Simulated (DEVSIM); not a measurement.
System: Pt/ZrO2/p-In0.53Ga0.47As capacitor, at 250 K.

| layer (left to right) | material | thickness (nm) | Na (cm⁻³) |
|---|---|---|---|
| 1 | ZrO2 | 2.60 | - |
| 2 | In0.53Ga0.47As | 5400 | 1.1e15 |

Metal gate on the left, work function 5.6 eV. Fixed charge at the semiconductor interface -1.8e10 cm⁻² (in units of +e); no interface traps.

The device is made up for the run: typed textbook-type constants, with dimensions and the other settings drawn at random. Values at 300 K; Nc and Nv go as T^1.5, mobilities as T to minus their exponent, the gap by Varshni's rule with the affinity fixed.

| parameter | ZrO2 | In0.53Ga0.47As |
|---|---|---|
| gap (eV) | 5.7 | 0.74 |
| affinity (eV) | 2.6 | 4.51 |
| permittivity | 25 | 13.9 |
| Nc (cm⁻³) | - | 2.1e17 |
| Nv (cm⁻³) | - | 7.7e18 |
| Varshni α (eV/K) | - | 0.00035 |
| Varshni β (K) | - | 190 |

Simulated with DEVSIM: 1D Poisson equation in equilibrium, Boltzmann statistics, complete ionisation; no quantum confinement or tunnelling. Metal contacts follow the ideal Schottky-Mott rule: no Fermi-level pinning, no interface dipoles.

Q: Tabulate band edges, carrier densities and field at 0.8 V on the gate.

A: Energies count from the Fermi level of the right contact; mesh points crowd at the junctions.

| x (μm) | Ec (eV) | Ev (eV) | n (cm⁻³) | p (cm⁻³) | field (V/cm) |
|---|---|---|---|---|---|
| 0.000 | 2.200 | -3.500 | < 1e2 | < 1e2 | 6100 |
| 0.0009474 | 2.201 | -3.499 | < 1e2 | < 1e2 | 6100 |
| 0.001855 | 2.201 | -3.499 | < 1e2 | < 1e2 | 6100 |
| 0.002769 | 0.292 | -0.463 | 2.1e11 | 2.7e9 | 8600 |
| 0.005112 | 0.294 | -0.461 | 1.9e11 | 3.0e9 | 8500 |
| 0.009447 | 0.297 | -0.457 | 1.6e11 | 3.6e9 | 8500 |
| 0.01890 | 0.305 | -0.449 | 1.1e11 | 5.2e9 | 8300 |
| 0.04969 | 0.330 | -0.424 | 3.5e10 | 1.6e10 | 7900 |
| 0.1066 | 0.373 | -0.382 | 4.8e9 | 1.2e11 | 7100 |
| 0.2231 | 0.446 | -0.309 | 1.6e8 | 3.5e12 | 5400 |
| 0.4848 | 0.540 | -0.214 | 2000000 | 2.8e14 | 2000 |
| 1.337 | 0.570 | -0.185 | 520000 | 1.1e15 | ≈ 0 |
| 2.880 | 0.570 | -0.185 | 520000 | 1.1e15 | ≈ 0 |
| 4.246 | 0.570 | -0.185 | 520000 | 1.1e15 | ≈ 0 |
| 4.985 | 0.570 | -0.185 | 520000 | 1.1e15 | ≈ 0 |
| 5.212 | 0.570 | -0.185 | 520000 | 1.1e15 | ≈ 0 |
| 5.313 | 0.570 | -0.185 | 520000 | 1.1e15 | ≈ 0 |
| 5.362 | 0.570 | -0.185 | 520000 | 1.1e15 | ≈ 0 |
| 5.389 | 0.570 | -0.185 | 520000 | 1.1e15 | ≈ 0 |
| 5.397 | 0.570 | -0.185 | 520000 | 1.1e15 | ≈ 0 |
| 5.401 | 0.570 | -0.185 | 520000 | 1.1e15 | ≈ 0 |
| 5.403 | 0.570 | -0.185 | 520000 | 1.1e15 | ≈ 0 |
